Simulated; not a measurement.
# Effect of pressure −2 GPa on VO2

The reference is VO2 in the rutile structure (space group P4_2/mnm, No. 136; a = 4.537 Å, c = 2.803 Å; ferromagnetic).

Now apply this change: hydrostatic tension (pressure −2 GPa).

The values are results of an electronic-structure code, PBEsol, PAW, cutoff 420 eV, no SOC, earlier PAW set, not measurements. k-mesh 10×10×17 (Γ-centred); smearing 0.05 eV (Fermi–Dirac).

| quantity | base | changed | shift |
|---|---|---|---|
| shortest interatomic distance | 3.600 bohr | 3.606 bohr | +0.0067 bohr |
| enthalpy H = E + PV relative to the base's energy | – | -0.12 eV/atom | – |
| band gap | zero | zero | – |
| magnetic state | ferromagnetic | ferromagnetic | – |
| largest site moment | 0.79 μB | 0.80 μB | +0.01 μB |

The magnetic state is the one reached from the starting moments; the real material's order can differ, and small cells can't hold many antiferromagnetic ones. Load acts through the strain it causes; cell and atoms are relaxed under it. Whether these cells are dynamically stable was not tested. No Hubbard U is applied, and correlation can decide whether such a compound is a metal. The base started in Pnnm and relaxed to P4_2/mnm at this level.
